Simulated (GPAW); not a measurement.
A zone-centre phonon calculation of BAs (F-43m, 2 atoms in the cell) with GPAW.

Computed with PBE, GPAW PAW datasets PBE (gpaw-data 1.0.1) (plane waves; GPAW).

```yaml
crystal:
  lattice:
    - [0.00000, 2.38283, 2.38283]
    - [2.38283, 0.00000, 2.38283]
    - [2.38283, 2.38283, 0.00000]
  atoms:
    - { symbol: B, position: [0.00000, 0.00000, 0.00000] }
    - { symbol: As, position: [0.25000, 0.25000, 0.25000] }
```

Reference input (self-consistent single point, DFT PBE, plane waves, GPAW PAW datasets PBE (gpaw-data 1.0.1)): mode = pw; ecut = 950 eV; xc = PBE; kpts = 8 8 8; mesh shift (steps) = 0 0 0; occupations.name = fermi-dirac; occupations.width = 0.02 eV; nbands = -4; convergence.density = 1e-05 e/electron; convergence.bands = -2; symmetry.symmorphic = false; symmetry.tolerance = 0.0005. This run's input differs from it in these lines:

```diff
@@ -2,2 +2,3 @@
 from ase.units import GPa
+from ase.vibrations import Vibrations
 from gpaw import GPAW, PW, FermiDirac
@@ -12,9 +13,9 @@
 
-calc = GPAW(mode=PW(950),
+calc = GPAW(mode=PW(475),
             xc='PBE',
             kpts={'size': (8, 8, 8), 'gamma': True},
-            occupations=FermiDirac(0.02),
+            occupations=FermiDirac(0.0),
             nbands=-4,
             convergence={'density': 1e-05, 'bands': -2},
-            symmetry={'symmorphic': False, 'tolerance': 0.0005},
+            symmetry={'point_group': False},
             maxiter=150,
@@ -32 +33,6 @@
 
+vib = Vibrations(atoms, delta=0.02)
+vib.run()
+vib.summary()
+frequencies = vib.get_frequencies()
+
```

Output (repeated stretches shortened):

```
     iter     time        total  log10-change:
                         energy   eigst   dens
iter:   1 --:--:--   -11.968592   +0.66
iter:   2 --:--:--   -11.854331   -0.67  -0.71
iter:   3 --:--:--   -11.399403   -0.92  -0.75
iter:   4 --:--:--   -11.395053   -2.26  -1.23
iter:   5 --:--:--   -11.389336   -2.19  -1.29
iter:   6 --:--:--   -11.390198   -2.91  -1.87
iter:   7 --:--:--   -11.386430c  -2.86  -1.81
iter:   8 --:--:--   -11.385727   -4.33  -2.20
iter:   9 --:--:--   -11.385725c  -5.74  -3.01
iter:  10 --:--:--   -11.385703c  -5.18  -3.04
iter:  11 --:--:--   -11.385702c  -6.74  -4.04
iter:  12 --:--:--   -11.385702c  -7.63c -4.69
iter:  13 --:--:--   -11.385702c  -8.16c -4.79
iter:  14 --:--:--   -11.385702c  -8.73c -4.82
iter:  15 --:--:--   -11.385702c  -9.36c -4.85
iter:  16 --:--:--   -11.385702c  -9.79c -4.91
iter:  17 --:--:--   -11.385702c  -9.83c -4.93
iter:  18 --:--:--   -11.385702c -10.69c -5.04c
Converged after 18 iterations.

Dipole moment: (-4.038526, -4.038526, -4.038526) |e|*Ang

Energy contributions relative to reference atoms: (reference = -62172.463167)

Kinetic:        +21.046711
Potential:      -18.541236
External:        +0.000000
XC:             -13.878057
Entropy (-ST):   +0.000000
Local:           -0.013120
SIC:             +0.000000
--------------------------
Free energy:    -11.385702
Extrapolated:   -11.385702

Showing only first 2 kpts
 Kpt  Band  Eigenvalues  Occupancy
  0     2      8.06950    2.00000
  0     3      8.06951    2.00000
  0     4     11.37152    0.00000
  0     5     11.37152    0.00000

  1     2      7.62831    2.00000
  1     3      7.62831    2.00000
  1     4     11.51467    0.00000
  1     5     11.95452    0.00000

Fermi level: 8.66472

Gap: 1.190 eV
Transition (v -> c):
   [... lines left out ...]
Direct gap: 3.302 eV
Atomic positions and initial magnetic moments
Free energy:    -11.382265
Fermi level: 8.73430
Gap: 1.045 eV
Direct gap: 3.050 eV
Atomic positions and initial magnetic moments
Free energy:    -11.382265
Fermi level: 8.73430
Gap: 1.045 eV
   [... lines left out ...]
Direct gap: 3.050 eV
Transition at: (s=0, k=0, n=3, [0.00, 0.00, 0.00])

Forces in eV/Ang:
  0 B    -0.00000   -0.00000    0.34345
  1 As    0.00000    0.00000   -0.34389

---------------------
  #    meV     cm^-1
---------------------
  0    1.3      10.8
  1    1.4      11.2
  2    1.7      13.6
  3   87.2     703.4
  4   87.2     703.4
  5   87.2     703.4
---------------------
Zero-point energy: 0.133 eV
```

The run converged in 18 iterations. GPAW prints stress with tension positive. 

Summary of the result:
* **Zone-centre frequencies (cm⁻¹; negative means imaginary)**: 11, 11, 14, 703, 703, 703. The first three are the acoustic modes, which are exactly zero by translational symmetry; their values here are numerical error.

At such cutoffs GPAW's stress carries a finite-basis (Pulay) error, which enters relaxed cells too; its log prints stress with tension positive.

The starting cell has typed, rounded lattice constants, without a prior relaxation at this level. Its lattice was rescaled by up to half a per cent. The log's line on a gap gives a spacing of levels on this mesh, which the program prints for metals too.

Cost on one core of a shared machine: roughly 5 min.
